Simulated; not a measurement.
**Short convergence ladders for a (110) slab of VOs (cut from a parent of space group no. 221; 10 atoms in the cell)**

```yaml
crystal:
  lattice:
    - [3.00149, 0.00000, 0.00000]
    - [0.00000, 4.24474, 0.00000]
    - [0.00000, 0.00000, 22.48948]
  atoms:
    - { symbol: V, position: [0.00000, 0.75000, 0.31126], spin: 2.0 }
    - { symbol: Os, position: [0.50000, 0.25000, 0.31126] }
    - { symbol: V, position: [0.00000, 0.25000, 0.40563], spin: 2.0 }
    - { symbol: Os, position: [0.50000, 0.75000, 0.40563] }
    - { symbol: V, position: [0.00000, 0.75000, 0.50000], spin: 2.0 }
    - { symbol: Os, position: [0.50000, 0.25000, 0.50000] }
    - { symbol: V, position: [0.00000, 0.25000, 0.59437], spin: 2.0 }
    - { symbol: Os, position: [0.50000, 0.75000, 0.59437] }
    - { symbol: V, position: [0.00000, 0.75000, 0.68874], spin: 2.0 }
    - { symbol: Os, position: [0.50000, 0.25000, 0.68874] }
```
(The spins are starting values, not results.)

Base method: LDA (PW92), default PAW files made with PBE (plane waves).

Base settings: basis.ecutwfc = 420 eV; kpoints.mp_grid.grid = 5 4 1; hamiltonian.xc = lda; hamiltonian.pseudopotentials = {kind: paw} (the program's default PAW files); magnetization.spin_polarized = true; scf.occupations.method = fermi_dirac; scf.occupations.width = 0.1 eV.

The count of work is k-points × plane waves × bands × iterations; it is no time. Core times come from one kind of shared machine, to one figure; runs under 30 s give none.

**The vacuum**

The mesh stays at the base's, so the ladder's end is converged at best in this setting alone.

Only quantities that move along the ladder and can be compared are tabulated.

These are the values that this program gave, and no reference: magnetic slabs can end in a higher state.

```csv
vacuum between outermost atoms (Å),free energy less the last step's (meV/atom),largest difference of a force vector from the last step's (eV/Å),count of work / last,core time / last (rough)
3.0,-219.17,2.033,0.34,–
4.0,-57.65,0.641,0.44,–
5.0,-10.71,0.098,0.48,–
6.0,-1.88,0.023,0.38,0.6
7.0,-0.34,0.007,0.40,0.6
8.0,-0.06,0.002,0.43,0.5
10.0,0.00,0.000,0.48,0.6
12.0,0.00,0.000,0.54,0.7
14.0,0.00,0.000,0.59,0.6
17.0,0.00,0.000,0.66,0.9
20.0,0.00,0.000,0.74,0.8
25.0,-0.01,0.000,0.87,1.0
30.0,0.00,0.000,1.0,1
```

Smallest vacuum between outermost atoms (Å) that holds the free energy within 0.5 meV/atom of the last step, with all finer ones: 7.0, at 0.40 of the last step's count of work; the step before is off by 1.9 meV/atom.

Smallest vacuum between outermost atoms (Å) that holds the forces within 0.005 eV/Å of the last step, with all finer ones: 8.0, at 0.43 of the last step's count of work; the step before is off by 0.007 eV/Å.

**The k-point mesh**

Only quantities that move along the ladder and can be compared are tabulated.

These are the values that this program gave, and no reference: magnetic slabs can end in a higher state.

| kpoints.mp_grid.grid | free energy less the last step's (meV/atom) | largest difference of a force vector from the last step's (eV/Å) | count of work / last | core time / last (rough) |
|---|---|---|---|---|
| 2 2 1 | 363.47 | 0.375 | 0.13 | 0.06 |
| 3 2 1 | -66.13 | 0.404 | 0.040 | 0.05 |
| 3 3 1 | -49.74 | 0.315 | 0.040 | – |
| 4 3 1 | 13.38 | 0.193 | 0.060 | 0.03 |
| 5 4 1 | 8.64 | 0.068 | 0.089 | 0.06 |
| 6 4 1 | 0.27 | 0.044 | 0.12 | 0.06 |
| 7 5 1 | 2.72 | 0.024 | 0.11 | 0.09 |
| 8 6 1 | -1.27 | 0.015 | 0.20 | 0.2 |
| 9 7 1 | 0.69 | 0.024 | 0.20 | 0.1 |
| 11 8 1 | 0.03 | 0.011 | 0.30 | 0.2 |
| 13 9 1 | -0.24 | 0.010 | 0.35 | 0.2 |
| 15 11 1 | -0.20 | 0.003 | 0.48 | 0.3 |
| 17 13 1 | -0.03 | 0.005 | 0.63 | 0.3 |
| 20 15 1 | 0.00 | 0.000 | 1.0 | 1 |

Coarsest kpoints.mp_grid.grid that holds the forces within 0.02 eV/Å of the last step, with all finer ones: 11 8 1, at 0.30 of the last step's count of work and about 0.2 of the last step's time; the step before is off by 0.024 eV/Å.

Coarsest kpoints.mp_grid.grid that holds the free energy within 2 meV/atom of the last step, with all finer ones: 8 6 1, at 0.20 of the last step's count of work and about 0.2 of the last step's time; the step before is off by 2.7 meV/atom.

**The plane-wave cutoff**

The mesh stays at the base's, so the ladder's end is converged at best in this setting alone.

Only quantities that move along the ladder and can be compared are tabulated.

These are the values that this program gave, and no reference: magnetic slabs can end in a higher state.

```tsv
basis.ecutwfc	free energy less the last step's (meV/atom)	largest difference of a force vector from the last step's (eV/Å)	count of work / last	core time / last (rough)
210 eV	5314.61	0.429	0.13	–
250 eV	1329.51	0.216	0.16	–
295 eV	218.40	0.023	0.21	0.2
355 eV	13.12	0.002	0.28	0.3
420 eV	1.57	0.001	0.35	0.3
505 eV	0.66	0.001	0.47	0.4
630 eV	0.26	0.000	0.65	0.5
840 eV	0.00	0.000	1.0	1
```

Coarsest basis.ecutwfc that holds the free energy within 2 meV/atom of the last step, with all finer ones: 420 eV, at 0.35 of the last step's count of work and about 0.3 of the last step's time; the step before is off by 13 meV/atom.

Coarsest basis.ecutwfc that holds the forces within 0.01 eV/Å of the last step, with all finer ones: 355 eV, at 0.28 of the last step's count of work and about 0.3 of the last step's time; the step before is off by 0.023 eV/Å.

On the base run: the starting cell comes from a database of computed structures (which also holds hypothetical and non-ambient phases and stackings), without a prior relaxation at this level. The slab is cut from that crystal, and its faces are unrelaxed. Its lattice was rescaled by up to half a per cent. The starting moments vanished: the run ended non-magnetic, which need not be the lowest state. The program warned that a starting moment was not kept. In the base run, forces exceed 1 eV/Å. Without a gap this mesh is coarse (it stands for a supercell whose shortest in-plane vector is 15 Å).

Left out of this page: 1 run of the series with a known weakness of the program; 1 run of the series stopped by limits of time or memory.

Keys are those of the program.
